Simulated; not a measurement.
**Elastic constant C12 of fluorite HfO2 (high-temperature phase) at several levels of theory**

No measured value is used here.

| level (code) | value (GPa) | cell (Å³/atom) |
|---|---|---|
| LDA+SOC | 121 | 10.41 |
| PBE | (withheld) | 11.04 |
| PBE-D3(BJ) | 101 | 10.88 |
| r²SCAN | 107 | 10.78 |
| B3LYP (VWN-RPA form) | (withheld) | 11.04 |
| Hartree–Fock | 102 | 11.00 |

Fill in the missing entries.


- PBE, value (GPa): 96.0
- B3LYP (VWN-RPA form), value (GPa): 98.1

Density-functional levels without +SOC have no spin–orbit coupling. LDA+SOC, PBE, PBE-D3(BJ), r²SCAN, B3LYP (VWN-RPA form), Hartree–Fock: symmetry holds this phase in the static calculation, where it need not be a minimum. PBE-D3(BJ): the dispersion coefficients are held fixed in the derivatives. Each level is taken at its own relaxed cell. Cutoffs differ between the levels. The program's density-functional and Hartree–Fock values are scalar-relativistic unless marked +SOC, with PAW data made under PBE.
